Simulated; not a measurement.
Take AlN in the zinc blende structure (space group F-43m, No. 216; a = 4.403 Å) as the base. Axes: x, y, z lie along the cube axes.

The values are results of PBE, PAW, 420 eV (without spin-orbit coupling), not measurements.

Modification: the cell is stretched by 1.31 % along y with no lateral relaxation; the atoms relax in the strained cell.

### Question
Predict the stress tensor and what it implies for the stiffness.

### Answer
Stress of the strained cell less that of the base (GPa, compression positive):
```
  -1.85    0.00    0.00
   0.00   -3.66    0.00
   0.00    0.00   -1.85
```

Then −Δσ_ii/ε with ε = 0.0131 gives secant stiffness values (nonlinear terms included at this strain): C22 ≈ 280 GPa, C12 ≈ 141 GPa and C23 ≈ 141 GPa.

Whether these cells are dynamically stable was not tested. This is not the structure that AlN has at room temperature and ambient pressure.
